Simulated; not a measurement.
A run: NaF with a change (strain tensor (xx, yy, zz, yz, xz, xy) = (−1.41, +3.86, −1.69, +0.42, +0.94, +0.51) %); PBE, spin-orbit coupling left out.

Input:

Input:
```yaml
crystal:
  lattice:
    - [0.0339688168, 2.4513966895, 2.3209282235]
    - [2.3397344889, 0.0217447443, 2.333152296]
    - [2.3295085821, 2.4533948552, 0.0319706511]
  atoms:
    - { symbol: F, position: [0, 0, 0] }
    - { symbol: Na, position: [0.5, 0.5, 0.5] }
basis: { ecutwfc: 420, ecutrho_ratio: 4, xc_grid: 2, fft_grid_basis: typed }
kpoints: { mp_grid: { grid: [12, 12, 12] } }
hamiltonian:
  xc: pbe
  dispersion: none
  pseudopotentials: { kind: paw }
scf: { occupations: { method: fermi_dirac, width: 0.05 }, convergence: { dr2_threshold: 0.0000000002 } }
relax: { f_tol: 0.005, max_steps: 50 }
output: { forces: true, stress: true }
checkpoint: { write: state.ck, write_every: 1000 }
```

Output (explanatory and most iteration lines left out):

```
Relaxation: its limit of steps is 50 (relax.max_steps)
Pseudopotential: F, paw, valence charge 7
Pseudopotential: Na, paw, valence charge 9
Crystal: 2 atoms, lattice volume = 26.151 Å³
Basis set: ecut = 420 eV, 531 PW (Γ), exchange–correlation on 48×48×48 points (8 copies of the dense FFT grid, shifted against one another)
Bands: 12, of which v1, the nominal top of the filled ones, is band 8 counted from 1 (7 counted from 0)
Symmetry: 2 space group operations
Space group: P-1 (ITA 2), of the structure as read, at distance tolerance 3.0e-5 Å
k-points: 868 of 1728
Functional: x = pbe(κ = 0.804, μ = 0.2195149727645171), c = pbe(β = 0.06672455060314922)
SCF iter   1: F=—  HF=-2297.420631 eV  |F-HF|=—  |Δ(HF+E_count)|=         —  Δρ=7.42e-4  dr2=9.85e-5  ethr=1.77e-3  ⟨swp⟩=5.2  Hψ=58107  notcnv=0
SCF iter   2: F=—  HF=-2297.420227 eV  |F-HF|=—  |Δ(HF+E_count)|=   4.04e-4  Δρ=9.90e-4  dr2=1.47e-4  ethr=6.16e-7  ⟨swp⟩=2.3  Hψ=24802  notcnv=0
SCF 1 converged in 8 iterations: F = -2297.420216 eV  dr2 = 1.02e-10
relax step   1: F+E_penalty+E_count = -2297.42021593 eV  Δ(F+E_penalty+E_count) = +0.000e0 eV  max|allowed force component| = 0.000e0 eV/Å  Δτ_max = 0.0000 Å  (8 SCF iters, accepted)
SCF converged after 8 iterations
Free energy (F): -2297.420216 eV
Internal energy: -2297.420216 eV  (E = F + TS)
E sigma→0 (E₀):  -2297.420216 eV
Fermi energy:    3.797552 eV
--- Forces (eV/Å), atoms counted from 1 ---
  atom   1  F      0.00000000     0.00000000     0.00000000
  atom   2  Na     0.00000000     0.00000000     0.00000000
--- Stress (GPa, compression-positive) ---
        0.944706      -0.262177      -0.556107
       -0.262177      -2.136403      -0.223363
       -0.556107      -0.223363       1.171654
  P = ⅓ Tr σ = -0.0067 GPa (-0.067 kbar)
--- Relaxed structure (1 steps of the walk, 1 accepted, 0 SCFs on fresh bases) ---
  atoms:
    - { symbol: F, position: [0.0, 0.0, 0.0] }
    - { symbol: Na, position: [0.4999999999999999, 0.5000000000000002, 0.4999999999999999] }
```

Stability against distortions was not tested. The cell was made from NaF in the rock salt structure (space group Fm-3m, No. 225) by this change: strain tensor (xx, yy, zz, yz, xz, xy) = (−1.41, +3.86, −1.69, +0.42, +0.94, +0.51) %.
